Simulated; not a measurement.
## Computed paths: interstitial B in 2H silicon carbide, charge state +1

System: interstitial B in 2H silicon carbide (charge state +1). All values below come from PBE, PAW (plane waves to 420 eV).

Settings: 72 host sites, the relaxed PBE lattice, the Γ point alone, smearing 0.01 eV, spin-restricted, no image-charge correction. Static, classical nuclei. The host's phase is taken as given; its stability against other phases was not computed. The charge state is imposed; whether it is stable for some Fermi level was not computed. Sites that were not tried may lie lower.

Barriers: single points on a 2×2×2 k-point mesh shifted by half a step along c at the bands' geometries (for the route in the table they differ from the band's own by up to 0.08 eV, and are uncertain by about as much).

| Route | Start site over the lowest site run (eV) | Hop (Å) | Forward barrier (eV) | Backward barrier (eV) | Neighbours at the start | Neighbours at the saddle | Saddle order | Forward, on the band's own sampling (eV) |
|---|---|---|---|---|---|---|---|---|
| one B atom jumps by itself | 0.00 | 1.06 | 0.41 | 0.08 | 3 C at 1.69; 3 Si at 2.18 Å | 2 C at 1.63, C at 2.08; Si at 2.02, 2 Si at 2.06 Å | not checked, on a symmetry element | 0.49 |

Paths come from climbing-image nudged elastic band runs.  A band can be held on a symmetry element, so unchecked saddle points there may be too high. A further band (one B atom jumps by itself, 1.48 Å) gave 0.70 eV forward on its own sampling (0.60 eV on the denser mesh), 1.08 eV above the lowest site run, but a shoulder points to a second hump between its images, so it is not taken as a result. A further band (one B atom jumps by itself, 2.23 Å) gave 2.12 eV forward on its own sampling but 1.40 eV on the denser mesh, so the Γ point alone is far off here, but a shoulder points to a second hump between its images, so it is not taken as a result. 1 more band(s) gave no usable saddle point.

The whole set of runs took about 1.9 core-hours (a rough figure).
